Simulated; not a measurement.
The parent structure is AgBr in the rock salt structure (space group Fm-3m, No. 225).

```
CELL_PARAMETERS angstrom
      0.00000     2.89239     2.89239
      2.89239     0.00000     2.89239
      2.89239     2.89239     0.00000
ATOMIC_POSITIONS crystal
  Br 0.00000 0.00000 0.00000
  Ag 0.50000 0.50000 0.50000
```

Cartesian axes are those of the cell as printed.

All numbers come from r2SCAN/PAW, no SOC.

The change: tensor shear ε_xz = −1.00 % (engineering shear γ = -0.0200); the atoms relax in the strained cell.

Question: Estimate the effect on the energy relative to the base and stress.

Answer: The energy is nearly the same; the stress (xx, yy, zz, yz, xz, xy; compression positive) amounts to (0.00, -0.01, 0.00, 0.00, 0.15, 0.00) GPa.

Stability against distortions was not tested.
